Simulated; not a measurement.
Antifluorite Na2Te was calculated with r²SCAN+rVV10 (PAW).

Run with plane-wave cutoff 500 eV, 8×8×8 k mesh, gaussian smearing 0.02 eV, scalar-relativistic PAW data made under PBE.

Cell (relaxed at this level):

```cif
data_Na8Te4
_chemical_formula_sum 'Na8 Te4'
_space_group_name_H-M_alt 'Fm-3m'
_space_group_IT_number 225
_space_group_name_Hall '-F 4 2 3'
_cell_length_a 7.23723
_cell_length_b 7.23723
_cell_length_c 7.23723
_cell_angle_alpha 90.000
_cell_angle_beta 90.000
_cell_angle_gamma 90.000
loop_
_atom_site_label
_atom_site_type_symbol
_atom_site_symmetry_multiplicity
_atom_site_Wyckoff_symbol
_atom_site_fract_x
_atom_site_fract_y
_atom_site_fract_z
_atom_site_occupancy
Na1 Na 8 c 0.25000 0.25000 0.25000 1
Te1 Te 4 a 0.00000 0.00000 0.00000 1
```
(The calculation used a cell of 3 atoms; values per cell refer to that cell.)

Problem. Estimate the band gap that the calculation returns.

Solution. 
- band gap = 2.64 eV (on the SCF k mesh)

Spin–orbit coupling is not included; with these elements it can move the gap by several tenths of an eV or more.

Static lattice: no zero-point or thermal effects.
